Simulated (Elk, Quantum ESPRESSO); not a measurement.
A Quantum ESPRESSO input for a self-consistent single point of Sc (P-1, 2 atoms in the cell) (DFT, PBE, plane waves, PseudoDojo standard norm-conserving (PBE) pseudopotentials):

```fortran
&CONTROL
   calculation = 'scf',
   prefix = 'sc',
   outdir = './tmp',
   pseudo_dir = './',
   tprnfor = .true.,
   tstress = .true.,
/
&SYSTEM
   ibrav = 0,
   nat = 2,
   ntyp = 1,
   ecutwfc = 80,
   occupations = 'smearing',
   smearing = 'fd',
   degauss = 0.0073499,
/
&ELECTRONS
   conv_thr = 1.0d-10,
   mixing_beta = 0.3,
/
ATOMIC_SPECIES
Sc    44.9559  Sc.upf
CELL_PARAMETERS {angstrom}
   1.655000000    -2.866544000     0.000000000
   1.655000000     2.866544000     0.000000000
   0.000000000     0.000000000     5.270000000
ATOMIC_POSITIONS {crystal}
Sc    0.341727000    0.678554000    0.250198000
Sc    0.658273000    0.321446000    0.749802000
K_POINTS {automatic}
11 11 6  0 0 0
```

Q: Translate this input to Elk.

A: One input that does it (others would too):

```
tasks
  0

xctype
  20

rgkmax
  7.5

gmaxvr
  14.0

nxoapwlo
  1

stype
  3

swidth
  0.00367493

avec
    3.1274966891   -5.4169831659    0.0000000000
    3.1274966891    5.4169831659    0.0000000000
    0.0000000000    0.0000000000    9.9588566768

sppath
  './'

atoms
  1   : nspecies
  'Sc.in'   : spfname
  2   : natoms; atposl, bfcmt below
  0.3417270000  0.6785540000  0.2501980000    0.0 0.0 0.0
  0.6582730000  0.3214460000  0.7498020000    0.0 0.0 0.0

ngridk
  11 11 6
```

Basis settings and potentials, where a program has them, do not carry over. This input uses DFT, PBE, all-electron FP-LAPW, Elk's shipped species files, LAPW+lo basis.

The starting cell has typed, rounded lattice constants, without a prior relaxation at this level. For this run, on top of that: atoms moved at random.
